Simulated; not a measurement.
## CoSn3 (space group Cmce, No. 64; non-magnetic; a cell from a computed database, its experimental status unchecked)

```xyz
16
Lattice="8.3787 -3.1018 0.0000 8.3787 3.1018 0.0000 0.0000 0.0000 6.2082" Properties=species:S:1:pos:R:3 pbc="T T T"
Co     7.0432     0.0000     0.0000
Co     9.7143     0.0000     0.0000
Co     1.3355     0.0000     3.1041
Co    15.4219     0.0000     3.1041
Sn     8.3787    -2.0862     1.0130
Sn     8.3787     2.0862     5.1952
Sn     8.3787    -1.0156     4.1170
Sn     8.3787     1.0156     2.0911
Sn     5.6113     1.9697     1.1274
Sn    11.1461    -1.9697     5.0807
Sn    11.1461     1.1320     4.2315
Sn     5.6113    -1.1320     1.9766
Sn     5.6113    -1.9697     5.0807
Sn    11.1461     1.9697     1.1274
Sn    11.1461    -1.1320     1.9766
Sn     5.6113     1.1320     4.2315
```

The values are results of PBEsol, PAW, 420 eV (no spin-orbit coupling), not measurements. Settings: 7×7×6 k-points, 0.05 eV Fermi–Dirac smearing.

```json
{
  "volume_per_atom": "20.17 Å³",
  "density": "8.54 g/cm³",
  "band_gap": "zero",
  "total_energy": "-5735.691 eV/atom (σ→0; compares only within this code and set-up)"
}
```

Stability against distortions was not tested. Starting moments died away, wholly or in part, for the base; another magnetic solution may exist. All final runs are without spin polarisation.
